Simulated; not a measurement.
Start of a relaxation of HfN(111), Hf-ended-slab on graphene (a run towards one local minimum of the spacing) (the planes next to the gap being C below and Hf above; layers strained to one cell):

```
CELL_PARAMETERS angstrom
      6.52394     0.00000     0.00000
     -3.26197     5.64990     0.00000
      0.00000     0.00000    28.42900
ATOMIC_POSITIONS crystal
  C  0.19048 0.23809 0.31658
  C  0.33333 0.66667 0.31658
  C  0.47619 0.09524 0.31658
  C  0.61905 0.52381 0.31658
  C  0.76190 0.95238 0.31658
  C  0.90476 0.38095 0.31658
  C  0.04762 0.80952 0.31658
  C  0.23810 0.04762 0.31658
  C  0.38095 0.47619 0.31658
  C  0.52381 0.90476 0.31658
  C  0.66667 0.33333 0.31658
  C  0.80952 0.76190 0.31658
  C  0.95238 0.19048 0.31658
  C  0.09524 0.61905 0.31658
  Hf 0.00000 0.00000 0.40803
  Hf 0.00000 0.50000 0.40803
  Hf 0.50000 0.00000 0.40803
  Hf 0.50000 0.50000 0.40803
  N  0.83333 0.16667 0.45393
  N  0.83333 0.66667 0.45393
  N  0.33333 0.16667 0.45393
  N  0.33333 0.66667 0.45393
  Hf 0.16667 0.33333 0.49983
  Hf 0.16667 0.83333 0.49983
  Hf 0.66667 0.33333 0.49983
  Hf 0.66667 0.83333 0.49983
  N  0.00000 0.00000 0.54572
  N  0.00000 0.50000 0.54572
  N  0.50000 0.00000 0.54572
  N  0.50000 0.50000 0.54572
  Hf 0.83333 0.16667 0.59162
  Hf 0.83333 0.66667 0.59162
  Hf 0.33333 0.16667 0.59162
  Hf 0.33333 0.66667 0.59162
  N  0.16667 0.33333 0.63752
  N  0.16667 0.83333 0.63752
  N  0.66667 0.33333 0.63752
  N  0.66667 0.83333 0.63752
  Hf 0.00000 0.00000 0.68341
  Hf 0.00000 0.50000 0.68341
  Hf 0.50000 0.00000 0.68341
  Hf 0.50000 0.50000 0.68341
```

Level of theory: PBE+D3(BJ) (plane waves to 420 eV, PAW). No spin–orbit coupling. Its k-point mesh 6×6×1, Fermi–Dirac width 0.05 eV. A dipole correction is on.

Held fixed: the whole cell; x and y of atoms 35, 36, 37, 38, 39, 40, 41, 42 are held; free forces relaxed under 0.02 eV/Å.

Question: What does it relax into, and how much energy is released?

Answer: The energy falls by 1.977 eV, and the end has space group P3, which the start had and the run cannot lower; the largest move of an atom within the cell is 0.434 Å (C11).

```
CELL_PARAMETERS angstrom
      6.52394     0.00000     0.00000
     -3.26197     5.64990     0.00000
      0.00000     0.00000    28.42900
ATOMIC_POSITIONS crystal
  C  0.19115 0.23701 0.32724
  C  0.33333 0.66667 0.33093
  C  0.47580 0.09402 0.32663
  C  0.61822 0.52420 0.32663
  C  0.76299 0.95414 0.32724
  C  0.90598 0.38178 0.32663
  C  0.04586 0.80885 0.32724
  C  0.23669 0.04601 0.32735
  C  0.38257 0.47623 0.32628
  C  0.52377 0.90634 0.32628
  C  0.66667 0.33333 0.33184
  C  0.80932 0.76331 0.32735
  C  0.95399 0.19068 0.32735
  C  0.09366 0.61743 0.32628
  Hf 0.00000 0.00000 0.40085
  Hf 0.00049 0.50074 0.40682
  Hf 0.50026 0.99951 0.40682
  Hf 0.49926 0.49974 0.40682
  N  0.83133 0.16546 0.45108
  N  0.83454 0.66587 0.45108
  N  0.33413 0.16867 0.45108
  N  0.33333 0.66667 0.45167
  Hf 0.16570 0.33298 0.49353
  Hf 0.16728 0.83430 0.49353
  Hf 0.66667 0.33333 0.49406
  Hf 0.66702 0.83272 0.49353
  N  0.00000 0.00000 0.53966
  N  0.00091 0.50062 0.54005
  N  0.49971 0.99909 0.54005
  N  0.49938 0.50029 0.54005
  Hf 0.83321 0.16675 0.58683
  Hf 0.83325 0.66646 0.58683
  Hf 0.33354 0.16679 0.58683
  Hf 0.33333 0.66667 0.58728
  N  0.16667 0.33333 0.63007
  N  0.16667 0.83333 0.63007
  N  0.66667 0.33333 0.63005
  N  0.66667 0.83333 0.63007
  Hf 0.00000 0.00000 0.67454
  Hf 0.00000 0.50000 0.67462
  Hf 0.50000 0.00000 0.67462
  Hf 0.50000 0.50000 0.67462
```
